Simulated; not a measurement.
# PbI2 under load (space group P-3m1): band-edge transport data

Input:

```
PbI2
1.0
    4.13585     0.00000     0.00000
   -2.06792     3.58175     0.00000
    0.00000     0.00000     6.60584
Pb I
1 2
Direct
  0.00000   0.00000   0.00000
  0.66667   0.33333   0.70119
  0.33333   0.66667   0.29881
```

All values below come from PBEsol+D3BJ with spin-orbit coupling, rigid bands (plane waves, PAW). Condition of this run: hydrostatic pressure 5 GPa (the target of the relaxation). Cell: cell and atoms relaxed with PBEsol+d3bj, then loaded as said.

```yaml
band_gap: 0.81 eV
electron conductivity mass (300 K, dilute): 0.23 (x), 0.23 (y), 0.25 (z) mₑ
hole conductivity mass (300 K, dilute): 0.151 (x), 0.151 (y), 0.26 (z) mₑ
effective density of states N_c (300 K): 5.0e18 cm⁻³
effective density of states N_v (300 K): 1.8e18 cm⁻³
density_of_states_mass_electrons: 0.34 mₑ
density_of_states_mass_holes: 0.171 mₑ
Seebeck coefficient, n-type 1e19 cm⁻³, 300 K: -241 μV/K
best n-type power factor at 300 K for τ = 10 fs (best axis; densities from 1e16 to 1e21 cm⁻³ tried, whether or not they can be reached): 66 μW/(cm·K²) at 3e20 cm⁻³
Seebeck coefficient, p-type 1e19 cm⁻³, 300 K: 105 μV/K
```

Rigid bands; masses and Seebeck coefficients take one relaxation time τ for all states and one kind of carrier; polarons and phonon drag are left out. Geometry: cell and atoms relaxed with PBEsol+D3(BJ).

PBEsol with a dispersion correction tends to overbind, so the cell can be several per cent short, in bad cases over ten, which usually narrows a gap: PbI2 under load (space group P-3m1).
